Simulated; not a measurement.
For ZrO2 (Pnma, No. 62, 12 atoms in the cell; start mp-963; a measured phase of this formula has another space group), PBE-D3(BJ) (plane waves, PAW) gives:

```
Quantity                     Value
------------------  --------------
volume per atom      10.09 Å³/atom
formation enthalpy  -3.410 eV/atom
```

Task: What does r²SCAN-D4 (PAW) give for the same quantities?

Result: 
- equilibrium volume per atom: 10.05 Å³/atom (shrinks by 0.4 %)
- formation enthalpy: -3.723 eV/atom (moves by -0.313 eV/atom)

Changes are worked out from the printed values.

Unless a cell is named, each level is at its own relaxed cell (PBE-D3(BJ) 10.09, r²SCAN-D4 10.05 Å³/atom).

Caveats: the relaxation could not lower the start's symmetry, so the cell can be a saddle point above a distorted one (PBE-D3(BJ), r²SCAN-D4). The program's density-functional and Hartree–Fock values are scalar-relativistic unless marked +SOC, with PAW data made under PBE.

A start named mp-… is a Materials Project structure, which need not be a measured phase.
